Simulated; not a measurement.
The parent structure is VPbO$_{3}$ in the cubic perovskite structure (space group Pm-3m, No. 221; a cell from a computed database, its experimental status unchecked).

```yaml
crystal:
  lattice:
    - [3.84481, 0.00000, 0.00000]
    - [0.00000, 3.84481, 0.00000]
    - [0.00000, 0.00000, 3.84481]
  atoms:
    - { symbol: V, position: [0.50000, 0.50000, 0.50000] }
    - { symbol: Pb, position: [0.00000, 0.00000, 0.00000] }
    - { symbol: O, position: [0.00000, 0.50000, 0.50000] }
    - { symbol: O, position: [0.50000, 0.00000, 0.50000] }
    - { symbol: O, position: [0.50000, 0.50000, 0.00000] }
```

Cartesian axes are those of the cell as printed.

All numbers come from PBEsol, no SOC.

Strains are applied to the cell and any free atomic positions relax.

One change was made to it. Results:

The pressure (mean of the normal stresses, compression positive) goes from zero to 0.2 GPa; the energy increases by 9.8 meV/atom.

Question: Name the change that was made.
A. isotropic strain +4.57 %
B. tensor shear ε_xy = −2.59 %
C. uniaxial strain ε_zz = −1.42 %
D. isotropic strain −2.51 %

Answer: B, tensor shear ε_xy = −2.59 %. For comparison, the energy relative to the base in the other runs: isotropic strain −2.51 % gives +45 meV/atom; isotropic strain +4.57 % gives +116 meV/atom; uniaxial strain ε_zz = −1.42 % gives +2.4 meV/atom.

Without a gap, meshes like the base's 12×12×12 leave anisotropic stresses uncertain by several tenths of a GPa, and small strain energies with them. Stability against distortions was not tested. Starting moments died away, wholly or in part, for the base; another magnetic solution may exist. No Hubbard U is applied, and correlation can decide whether such a compound is a metal. The final runs are not spin-polarised. An odd electron count without spin: VPbO3. Many cubic perovskites are stable only at high temperature; tilts and polar distortions were not tested.
